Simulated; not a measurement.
Cd, element substitutions

The parent structure is Cd in the hcp (Mg type) structure (space group P6_3/mmc, No. 194; a = 2.946 Å, c = 5.603 Å).

Each row replaces one element on all its sites; cell and atoms are relaxed. Hg flattens strongly along c, to a = 3.473 Å and c = 4.598 Å.

Levels (PAW): PBEsol (420 eV, scalar-relativistic without spin-orbit coupling); r2SCAN (500 eV, no spin-orbit coupling); PBEsol+SOC (420 eV, with spin-orbit coupling).

Pressures by level, all at the geometries relaxed with PBEsol:

```json
[
 {"case": "base", "PBEsol": "0.0 GPa", "r2SCAN": "2.3 GPa", "PBEsol+SOC": "-0.2 GPa"},
 {"case": "Cd → Hg", "PBEsol": "0.0 GPa", "r2SCAN": "3.3 GPa", "PBEsol+SOC": "[?]"},
 {"case": "Cd → Al", "PBEsol": "0.0 GPa", "r2SCAN": "[?]", "PBEsol+SOC": "0.0 GPa"},
 {"case": "Cd → Cu", "PBEsol": "0.0 GPa", "r2SCAN": "[?]", "PBEsol+SOC": "0.0 GPa"}
]
```

Problem. Some entries are withheld; estimate them.

Solution. 
- Cd → Hg, PBEsol+SOC: -1.5 GPa
- Cd → Al, r2SCAN: -1.6 GPa
- Cd → Cu, r2SCAN: 1.9 GPa

The other levels were not relaxed again; they use the same geometry. The spin-orbit shifts are approximate. Swap products start from the parent's structure and symmetry; hcp Hg, Al and Cu are hypothetical here, not the metals' usual phases, and stability was not tested. Cd, Hg, Al and Cu were all run without spin polarisation.
